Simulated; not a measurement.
The structure below was relaxed with PBE, PAW, 420 eV (no spin-orbit coupling), at pressure 15 GPa.

Space group P4/mmm (No. 123); a = 2.726 Å, b = 2.726 Å, c = 3.926 Å, α = 90.00°, β = 90.00°, γ = 90.00°

```csv
atom,site,symmetry,x,y,z
Ti,1a,4/mmm,0.0000,0.0000,0.0000
Al,1d,4/mmm,0.5000,0.5000,0.5000
```

### Question
Write out a cell with all atoms.

### Answer
```cif
data_AlTi
_chemical_formula_sum 'Ti1 Al1'
_space_group_name_H-M_alt 'P 1'
_space_group_IT_number 1
_cell_length_a 2.72577
_cell_length_b 2.72577
_cell_length_c 3.92579
_cell_angle_alpha 90.000
_cell_angle_beta 90.000
_cell_angle_gamma 90.000
loop_
_space_group_symop_operation_xyz
  'x, y, z'
loop_
_atom_site_label
_atom_site_type_symbol
_atom_site_fract_x
_atom_site_fract_y
_atom_site_fract_z
_atom_site_occupancy
Ti1 Ti 0.00000 0.00000 0.00000 1
Al1 Al 0.50000 0.50000 0.50000 1
```
This is the conventional cell.

Load acts through the strain it causes; cell and atoms are relaxed under it. Stability against distortions was not tested. No other phases were tried under pressure. The final runs are not spin-polarised. The cell was made from TiAl (space group P4/mmm, No. 123) by this change: pressure 15 GPa.
